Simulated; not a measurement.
Cell and atoms of liquid or glassy (it is in mid-quench) Hf$_{10}$Al$_{10}$O$_{35}$: The frame is taken from the quench, at a set temperature of 2392 K (mean kinetic temperature of the ramp that ends there 2672 K), run with the CHGNet potential and a short-range wall. O atoms were pushed apart under 1.9 Å during the dynamics, to hinder bonds among them. The volume is set by the preparation, not predicted. It is a model cell: composition and starting density were chosen by hand, and all elements were melted together. The stretch lasted under a few ps.

```xyz
55
Lattice="8.7103 0.0000 0.0000 0.0000 8.7103 0.0000 0.0000 0.0000 8.7103" Properties=species:S:1:pos:R:3 pbc="T T T"
Hf     2.4809     0.4919     3.4650
Hf     5.7289     7.1252     5.1084
Hf     3.4606     4.8649     4.3358
Hf     6.5271     3.7865     4.0160
Hf     1.4996     3.5420     2.3339
Hf     0.1229     6.7125     3.4722
Hf     0.8224     3.9282     7.0609
Hf     7.4975     0.4397     1.9148
Hf     8.2929     1.2382     4.9465
Hf     4.0739     5.6888     7.5203
Al     4.9009     1.9653     5.8679
Al     4.1434     8.5503     8.1890
Al     2.8076     2.2913     8.3890
Al     6.8531     0.5228     8.0349
Al     2.6231     6.5413     1.6439
Al     1.1027     0.0258     7.5708
Al     1.5339     6.8298     6.0158
Al     5.3815     5.7441     1.8642
Al     6.3780     3.5851     0.3950
Al     8.1009     6.4944     0.0661
O      3.1444     7.6819     6.7736
O      6.8886     6.6927     1.5798
O      4.6917     6.5852     3.5144
O      7.2740     5.9808     4.9352
O      7.1837     8.3015     4.0245
O      5.6616     0.1725     0.7380
O      0.8220     8.6522     2.3183
O      5.7031     7.4469     7.1792
O      2.4437     7.1275     3.4922
O      3.0070     2.1503     2.2840
O      1.8358     5.4921     7.5953
O      8.2212     8.5235     0.1409
O      4.7766     5.5850     5.6373
O      3.0484     4.9967     2.3423
O      7.7513     4.4799     8.2962
O      1.4681     3.2524     0.4068
O      0.1391     7.3106     7.0212
O      0.9638     6.0978     1.3298
O      7.6313     3.2086     5.4676
O      1.2936     8.4091     4.9831
O      0.6597     1.7957     6.9932
O      1.1370     2.1038     4.1616
O      6.5511     1.3142     6.2422
O      4.4298     1.7250     7.7520
O      2.9862     3.4726     6.6897
O      2.4313     0.4428     0.0634
O      4.1809     0.7568     4.4626
O      5.7809     4.1748     2.0110
O      4.7641     3.3802     4.7195
O      7.2281     2.2666     0.3509
O      8.5371     4.3988     3.1832
O      1.5676     5.2748     4.9984
O      3.8019     7.0386     0.4907
O      7.1706     1.9896     3.2568
O      5.1361     4.2831     8.2362
```

All values below come from PBE, scalar-relativistic without spin-orbit coupling (plane waves to 420 eV, PAW). Sampling: one k-point at (1/4, 1/4, 1/4); Fermi-Dirac width 0.1 eV; no spin polarisation.

Problem. What static pressure (without the ions' kinetic part) does the frame have on this sampling and cutoff?

Solution. -1.68 GPa

Problem. List the forces that the calculation returns.

Solution. 
```csv
atom,Fx,Fy,Fz
Hf1,0.98,2.36,0.65
Hf2,2.60,5.53,-0.01
Hf3,-0.46,1.19,0.34
Hf4,6.07,0.91,-1.15
Hf5,-0.92,-0.78,0.00
Hf6,-0.10,-1.55,-0.98
Hf7,-1.91,-1.93,-0.11
Hf8,-2.72,1.12,1.22
Hf9,-0.76,1.16,1.33
Hf10,-2.28,-0.07,-0.55
Al11,-1.83,-1.80,0.41
Al12,0.57,0.86,0.37
Al13,0.72,-0.95,-0.60
Al14,-3.16,2.78,-1.41
Al15,-2.29,1.10,1.69
Al16,0.26,2.60,1.75
Al17,2.15,-0.03,1.07
Al18,-0.54,5.41,0.74
Al19,0.39,2.98,0.34
Al20,1.06,-1.49,0.79
O21,-1.41,-0.92,-0.45
O22,1.49,-0.16,-0.33
O23,1.12,-2.80,-3.40
O24,1.09,-1.14,-1.47
O25,1.95,-0.23,-1.63
O26,0.85,0.21,-0.61
O27,-3.26,-0.39,0.39
O28,-0.48,0.36,0.99
O29,-0.86,-1.12,-2.71
O30,-0.99,0.37,-0.17
O31,1.46,1.75,-0.33
O32,1.27,-0.99,-1.29
O33,-2.22,-2.22,2.27
O34,0.68,-2.28,-0.07
O35,1.92,3.79,-0.59
O36,0.32,-0.05,-1.61
O37,0.15,-0.55,0.03
O38,-2.05,0.93,0.15
O39,1.51,0.91,0.74
O40,-2.97,-1.14,2.13
O41,0.39,-2.14,-0.30
O42,1.69,1.02,-1.83
O43,-0.27,-2.45,1.56
O44,-0.24,-1.44,-1.42
O45,-1.11,0.15,0.62
O46,-0.28,1.10,-1.09
O47,1.01,0.21,2.41
O48,0.75,-2.34,0.64
O49,-1.10,-1.53,0.25
O50,2.41,-7.72,0.61
O51,0.27,1.57,-0.96
O52,-0.58,0.99,0.67
O53,1.41,-2.57,1.13
O54,0.08,-0.13,-0.23
O55,-1.82,1.52,0.01
```
(forces in eV/Å)
